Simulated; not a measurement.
Base system: GaAs in the zinc blende structure (space group F-43m, No. 216; a = 5.6656 Å).

Levels (PAW, earlier PAW set): r2SCAN (500 eV, spin-orbit coupling left out); HSE06+SOC (420 eV, noncollinear with spin-orbit coupling).

Its gap is 0.97 eV with r2SCAN and 1.25 eV with HSE06+SOC.

Perturbation: a hydrostatic pressure of 18 GPa.

With r2SCAN the gap becomes 1.41 eV.

Q: If the HSE06+SOC correction stayed the same, what would the HSE06+SOC gap be, and what does the HSE06+SOC run give?

A: A rigid correction of +0.28 eV gives 1.69 eV. The HSE06+SOC run gives 1.58 eV, so the correction itself changes by -0.11 eV. The two corrections belong to different conduction states: the gap is direct at Γ without pressure, but at 18 GPa it is indirect, with the conduction band edge at or near X.

Single points use the geometry relaxed with r2SCAN. At 18 GPa the HSE06 gap is read at X, while the r2SCAN conduction band edge lies 0.87 of the way from Γ to X, so the HSE06 gap is an upper bound. Differences between runs with and without spin-orbit coupling are approximate. Load acts through the strain it causes; cell and atoms are relaxed under it. Whether these cells are dynamically stable was not tested. Measured, GaAs leaves this structure (for a Cmcm phase) near 15 GPa (room temperature; as listed in arXiv:1906.07825).
